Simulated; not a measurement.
Te: pressure 7.5 GPa

Take Te (space group P3_121, No. 152; a = 4.624 Å, c = 5.903 Å; made of chains) as the base.

It is then changed as follows: cell and atoms relaxed at a pressure of 7.5 GPa.

Method: r2SCAN (PAW, no spin-orbit coupling). k-mesh 8×8×6 (Γ-centred); smearing 0.05 eV (Fermi–Dirac).

The volume per atom falls by 7.26 Å³ (36.44 Å³ → 29.18 Å³) and the density grows by 1.45 g/cm³, from 5.81 g/cm³ to 7.26 g/cm³. The lattice parameter a falls by 0.501 Å, from 4.624 Å to 4.123 Å and the c/a ratio rises by 0.166, from 1.277 to 1.443. The enthalpy H = E + PV relative to the base's energy is +1.49 eV/atom and the band gap goes from 0.55 eV to zero.

Final structure:

```
Te
1.0
    4.12272     0.00000     0.00000
   -2.06136     3.57038     0.00000
    0.00000     0.00000     5.94748
Te
3
Direct
  0.29131   0.00000   0.33333
  0.00000   0.29131   0.66667
  0.70869   0.70869   0.00000
```

With Te present, leaving out spin-orbit coupling can change the band edges. Load acts through the strain it causes; cell and atoms are relaxed under it. No phonon test of stability was made. No other phases were tried under pressure. No dispersion term is included, though the crystal is made of layers, chains or molecules, so its spacings can come out too wide. The zero or small gap of Te under pressure 7.5 GPa can change with the level of theory.
